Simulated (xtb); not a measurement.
xtb 6.7.1, GFN2-xTB: La(Br)2(Cp) ([Br][La+][Br].c1cc[cH-]c1), 13 atoms. The geometry is a generated start, not checked to be a minimum at this level.

```
Quantity                                                                                                       Result
------------------------  -------------------------------------------------------------------------------------------
method                                                                                                       GFN2-xTB
--acc                                                                                                     1 (default)
--etemp (K)                                                                                             300 (default)
detailed input (--input)  none: ANC optimiser, Lindh (1995) Hessian, microcycle=20, maxdispl=1.0, hlow=0.01 (default)
basis functions                                                                                                    55
valence electrons                                                                                                  42
```

```xyz
13

La     1.1089     0.6792     1.0433
Br     3.5113     1.7800     0.5524
Br     1.0137     1.0370     3.7063
C     -1.2720    -0.4849     0.4383
C     -0.2883    -1.4057    -0.0103
C      0.3832    -0.8257    -1.1101
C     -0.1862     0.4559    -1.3468
C     -1.2080     0.6633    -0.3927
H     -2.0403    -0.6912     1.1734
H     -0.1961    -2.4330     0.3188
H      1.0851    -1.3289    -1.7630
H      0.0172     1.0826    -2.2060
H     -1.9286     1.4714    -0.4035
```

Charge 0 and multiplicity 1 are set for this test and not shown to be the ground state.

The structure is relaxed from this start with --opt LEVEL for the levels crude, sloppy, loose, lax, normal, tight, vtight, extreme, once each. Up to the end of the extreme run atoms move by at most 0.54 Å along an axis.

Task: What is the loosest level that ends within 5 meV of the extreme run, and how many cycles does it take?

Result: vtight: 42 cycles against 49, ending 0.0058 meV above.

| level | cycles | energy above the extreme run (meV) | gradient norm (eV/Å) |
|---|---|---|---|
| crude | 1 | 12 | 0.036 |
| sloppy | 1 | 12 | 0.036 |
| loose | 1 | 12 | 0.036 |
| lax | 1 | 12 | 0.036 |
| normal | 1 | 12 | 0.036 |
| tight | 1 | 12 | 0.036 |
| vtight | 42 | under 0.01 | 0.0048 |
| extreme | 49 | — | 0.0013 |
